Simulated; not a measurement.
Structure of amorphous Ti₂₄Al₁₂C₁₂ (periodic cell):

```yaml
crystal:
  lattice:
    - [8.61949, -0.04799, -0.15314]
    - [-0.04799, 8.70794, -0.09816]
    - [-0.15314, -0.09816, 9.04204]
  atoms:
    - { symbol: Ti, position: [0.39984, 0.55973, 0.29710] }
    - { symbol: Ti, position: [0.86998, 0.51564, 0.95175] }
    - { symbol: Ti, position: [0.40056, 0.15116, 0.88613] }
    - { symbol: Ti, position: [0.19899, 0.54309, 0.84975] }
    - { symbol: Ti, position: [0.30576, 0.75152, 0.57642] }
    - { symbol: Ti, position: [0.64804, 0.70095, 0.13142] }
    - { symbol: Ti, position: [0.45675, 0.76606, 0.88461] }
    - { symbol: Ti, position: [0.37662, 0.87312, 0.19062] }
    - { symbol: Ti, position: [0.57143, 0.98151, 0.66817] }
    - { symbol: Ti, position: [0.98038, 0.70291, 0.65474] }
    - { symbol: Ti, position: [0.89160, 0.01667, 0.60832] }
    - { symbol: Ti, position: [0.12307, 0.93135, 0.37632] }
    - { symbol: Ti, position: [0.21441, 0.11078, 0.64143] }
    - { symbol: Ti, position: [0.66935, 0.57713, 0.67979] }
    - { symbol: Ti, position: [0.52485, 0.45765, 0.98534] }
    - { symbol: Ti, position: [0.80270, 0.82284, 0.87339] }
    - { symbol: Ti, position: [0.77702, 0.45907, 0.28843] }
    - { symbol: Ti, position: [0.06413, 0.58344, 0.39279] }
    - { symbol: Ti, position: [0.70847, 0.72816, 0.43434] }
    - { symbol: Ti, position: [0.37802, 0.42083, 0.61341] }
    - { symbol: Ti, position: [0.14416, 0.90591, 0.87020] }
    - { symbol: Ti, position: [0.12476, 0.69306, 0.11676] }
    - { symbol: Ti, position: [0.97613, 0.37789, 0.60863] }
    - { symbol: Ti, position: [0.90065, 0.91112, 0.17206] }
    - { symbol: Al, position: [0.04471, 0.23039, 0.86712] }
    - { symbol: Al, position: [0.40792, 0.08175, 0.43141] }
    - { symbol: Al, position: [0.93088, 0.18755, 0.35279] }
    - { symbol: Al, position: [0.20366, 0.13176, 0.11967] }
    - { symbol: Al, position: [0.66302, 0.00770, 0.33005] }
    - { symbol: Al, position: [0.67082, 0.26036, 0.51367] }
    - { symbol: Al, position: [0.80984, 0.22834, 0.07891] }
    - { symbol: Al, position: [0.08193, 0.39264, 0.13966] }
    - { symbol: Al, position: [0.21367, 0.29837, 0.38628] }
    - { symbol: Al, position: [0.70358, 0.25905, 0.79702] }
    - { symbol: Al, position: [0.61759, 0.99908, 0.02925] }
    - { symbol: Al, position: [0.49683, 0.24498, 0.20095] }
    - { symbol: C, position: [0.50915, 0.59206, 0.50856] }
    - { symbol: C, position: [0.38376, 0.64012, 0.06799] }
    - { symbol: C, position: [0.10138, 0.90339, 0.61517] }
    - { symbol: C, position: [0.13738, 0.92054, 0.12988] }
    - { symbol: C, position: [0.35986, 0.94712, 0.76227] }
    - { symbol: C, position: [0.75814, 0.81867, 0.65010] }
    - { symbol: C, position: [0.16939, 0.55002, 0.62130] }
    - { symbol: C, position: [0.87718, 0.66821, 0.21547] }
    - { symbol: C, position: [0.84427, 0.54423, 0.50759] }
    - { symbol: C, position: [0.24673, 0.73444, 0.34237] }
    - { symbol: C, position: [0.66418, 0.63243, 0.90841] }
    - { symbol: C, position: [0.01643, 0.69839, 0.89066] }
```

The numbers are results of PBE, scalar-relativistic without spin-orbit coupling (plane waves to 420 eV, PAW), not measurements. Neutral PBE cell, which sets geometry, pressure and energy: sampling: a 2×2×2 Γ-centred mesh; Fermi-Dirac width 0.1 eV; no spin polarisation.

The cell was made by melting and quenching with the CHGNet potential and then relaxed with DFT. The hot cell started wider than the set density and was brought back towards it in steps. It is the lowest in DFT energy of 2 quenches. It is a model cell: composition and starting density were chosen by hand, and all elements were melted together. No dispersion term was used. Its density started from a set value of 4.00 and ended at 3.96 g/cm³. The quench (nominally 300 K/ps over its main leg) was far faster than any real one, so the model tends to hold more defects than a real film. One small periodic cell is one sample of the glass; other quenches scatter about these values. Volume and shape were free in the relaxation.

### Question
Give the pressure, the energy against reference phases and the spacing of the highest filled and lowest empty levels.

### Answer

```json
{
  "Pressure on a 2×2×2 Γ-centred mesh": "0.10 GPa",
  "Largest force and stress component on that mesh (the relaxation ran on one k-point at (1/4, 1/4, 1/4))": "0.26 eV/Å and 0.4 GPa",
  "Energy relative to Ti2AlC (P6_3/mmc) (lowest mix at this level among the phases computed, not always the ambient ones)": "0.381 eV/atom",
  "Gap on a 2×2×2 Γ-centred mesh (PBE)": "none: the bands overlap by about 0.03 eV, as in a metal"
}
```
